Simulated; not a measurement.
Data:

```
CELL_PARAMETERS angstrom
      4.77316     0.00000     0.00000
      0.00000     5.51158     4.33779
      0.00000    -2.75579     4.33779
ATOMIC_POSITIONS crystal
  O  0.01821 0.35992 0.79239
  Al 0.50017 0.85513 0.20398
  Al 0.98730 0.15372 0.34246
  Al 0.50585 0.65131 0.79689
  Al 0.99881 0.63970 0.30179
  Al 0.51721 0.14641 0.76972
  Al 0.00209 0.84600 0.71004
  Al 0.51896 0.36133 0.20852
  O  0.80413 0.74283 0.99927
  O  0.32588 0.23529 0.46867
  O  0.85716 0.40173 0.31922
  O  0.34440 0.91022 0.85000
  O  0.34362 0.59773 0.15128
  O  0.83828 0.07346 0.65004
  O  0.15289 0.26173 0.96661
  O  0.69436 0.74218 0.49723
  O  0.16956 0.61195 0.64318
  O  0.65517 0.09857 0.14205
  O  0.58877 0.39537 0.84930
  O  0.15118 0.90266 0.34355
```

Spin-polarised, with starting moments of sign O+ Al0 Al0 Al0 Al0 Al0 Al0 Al0 O0 O+ O+ O0 O0 O+ O+ O0 O+ O0 O+ O0.

The values are results of Kohn–Sham DFT with the PBEsol functional, run with PAW and 420 eV plane waves, without spin-orbit coupling, earlier PAW set, not measurements. Settings: 5×4×5 k-points, 0.01 eV Fermi–Dirac smearing.

### Question
Estimate the pressure.

### Answer
6.9 GPa.

### Question
Estimate the total moment of the cell.

### Answer
1.0 μB.

### Question
What gap of the supercell does the calculation give?

### Answer
0.21 eV.

Other magnetic orders, which the real material may have, were not ruled out. In so small a cell the defect repeats every few ångströms: this is an ordered compound, not a dilute defect. The cell was made from Al2O3 in the corundum structure (space group R-3c, No. 167) by this change: O on a Al site (antisite). The atoms were relaxed with the lattice held at that of the host. The defect cell is spin-polarised and ends with 1.0 μB.
